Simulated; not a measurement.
## YN, response to strain

Consider YN in the rock salt structure (space group Fm-3m, No. 225; a = 4.856 Å). Axes: x, y, z lie along the cube axes.

Strains are applied to the cell and any free atomic positions relax; under biaxial strain the out-of-plane vector relaxes too.

Levels (PAW): PBEsol (420 eV, no spin-orbit coupling); r2SCAN (500 eV, no SOC).

Band gaps by level, all at the geometries relaxed with PBEsol:

```json
[
 {"case": "base", "PBEsol": "0.08 eV", "r2SCAN": "0.54 eV"},
 {"case": "biaxial strain +3.61 %, plane normal [001], relaxed out of plane", "PBEsol": "zero", "r2SCAN": "0.38 eV"},
 {"case": "uniaxial strain ε_yy = −3.43 %", "PBEsol": "zero", "r2SCAN": "0.27 eV"},
 {"case": "tensor shear ε_xy = −0.58 %", "PBEsol": "0.05 eV", "r2SCAN": "0.51 eV"},
 {"case": "tensor shear ε_xz = −3.61 %", "PBEsol": "zero", "r2SCAN": "0.32 eV"}
]
```

Single points use the geometry relaxed with PBEsol. A case with no gap was solved on a k-mesh chosen for an insulator, which is coarse for it. Whether these cells are dynamically stable was not tested. The base started in Pnma and relaxed to Fm-3m at this level. The final runs are not spin-polarised. The zero or small gap of YN can change with the level of theory.
